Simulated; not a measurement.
## MgSe: response to strain

Consider MgSe in the rock salt structure (space group Fm-3m, No. 225; a = 5.4733 Å). Axes: x, y, z lie along the cube axes.

Strains are applied to the cell and any free atomic positions relax; under biaxial strain the out-of-plane vector relaxes too.

Calculations: unnamed code, r2SCAN, PAW, cutoff 500 eV, no spin-orbit coupling, earlier PAW set.

Candidates:
(a) biaxial strain +1.48 %, plane normal [001], relaxed out of plane
(b) biaxial strain +4.98 %, plane normal [001], relaxed out of plane
(c) isotropic strain +5.85 %
(d) uniaxial strain ε_yy = +3.05 %
(e) isotropic strain −1.32 %

For the base:

| Quantity | Value |
|---|---|
| Band gap | 2.48 eV |

### Question
Order them by band gap, lowest first.

### Answer
(b) biaxial strain +4.98 %, plane normal [001], relaxed out of plane (2.09 eV), (c) isotropic strain +5.85 % (2.17 eV), (d) uniaxial strain ε_yy = +3.05 % (2.30 eV), (a) biaxial strain +1.48 %, plane normal [001], relaxed out of plane (2.34 eV), (e) isotropic strain −1.32 % (2.55 eV)

No phonon test of stability was made.
